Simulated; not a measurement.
System: L1₂ (Cu3Au-type) Ni₃Si. Method: PBEsol (plane waves, PAW).

Run with plane-wave cutoff 520 eV, 18×18×18 k mesh, Fermi–Dirac smearing of an automatically chosen width (0.021 eV), no spin polarisation, scalar-relativistic PAW data made under PBE.

Computed at the level's own relaxed cell.

Elastic tensor (GPa, Voigt notation, ions relaxed):

```
  350.2   185.4   185.4     0.0     0.0     0.0
  185.4   350.2   185.4     0.0     0.0     0.0
  185.4   185.4   350.2     0.0     0.0     0.0
    0.0     0.0     0.0   148.1     0.0     0.0
    0.0     0.0     0.0     0.0   148.1     0.0
    0.0     0.0     0.0     0.0     0.0   148.1
```

Worked from these constants: the tetragonal shear constant is C′ = (C11 − C12)/2 = 82.4 GPa against C44 = 148.1 GPa, so the tetragonal shear is the softer. The Zener ratio C44/C′ is 1.80 (1 for an isotropic solid), and the Cauchy pressure C12 − C44 is 37.3 GPa. With C11 + 2C12 = 721.0 GPa all three Born conditions hold; they don't test modes at the zone boundary.

The computed numbers hold no vibrational or temperature effects.

The program is a code for electronic structure.
